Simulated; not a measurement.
Surface energy of faces of diamond in PBE and in LDA, in the program (plane waves, PAW). Symmetric slabs relaxed with PBE from ideal cuts in 1x1 cells (the lowest computed cut and spin start of each face; real faces may reconstruct in larger cells); LDA values are single points on them, with the bulk at the same level. No spin-orbit coupling, no U.

```tsv
face	PBE (J/m²)	LDA (J/m²)
(100)	8.46	9.25
(110)	5.16	?
(111)	5.67	6.27
(210)	5.70	6.41
(211)	5.98	6.62
(221) (4 C–C bonds broke)	4.66	5.59
(310)	6.89	7.68
(311)	6.78	7.61
(320)	5.58	6.21
```

Question: Fit a straight line y = a·x + b by least squares to the 8 complete rows (x: PBE (J/m²); y: LDA (J/m²)).

Answer: the means are x̄ = 6.2150 and ȳ = 6.9550; Σ(x − x̄)² = 9.2536 and Σ(x − x̄)(y − ȳ) = 9.3401, so a = 1.009 and b = ȳ − a·x̄ = 0.682. The largest residual is 0.205.

Question: What does the line predict for the withheld row, (110), and what did the calculation give?

Answer: the line gives 5.89; the calculation gave 5.64, a miss of -0.25, larger than any residual of the fitted rows.

The program is a quantum-chemistry and plane-wave code.
